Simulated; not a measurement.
## Response to strain in W

The reference is W in the bcc (W type) structure (space group Im-3m, No. 229; a = 3.1838 Å; relaxed with 0.1 eV smearing). Axes: x, y, z lie along the cube axes.

Strains are applied to the cell and any free atomic positions relax.

The values are results of PBE, PAW, 420 eV (no SOC), not measurements.

Candidates:
(a) uniaxial strain ε_zz = +2.00 %
(b) uniaxial strain ε_zz = +1.00 %
(c) uniaxial strain ε_zz = −2.00 %

Notes on the quantities. energy relative to the base: free energy F.

Task: Order them by energy relative to the base, lowest first.

Result: (b) uniaxial strain ε_zz = +1.00 % (+2.5 meV/atom), (a) uniaxial strain ε_zz = +2.00 % (+9.8 meV/atom), (c) uniaxial strain ε_zz = −2.00 % (+11 meV/atom)

Stability against distortions was not tested. The final runs are not spin-polarised.
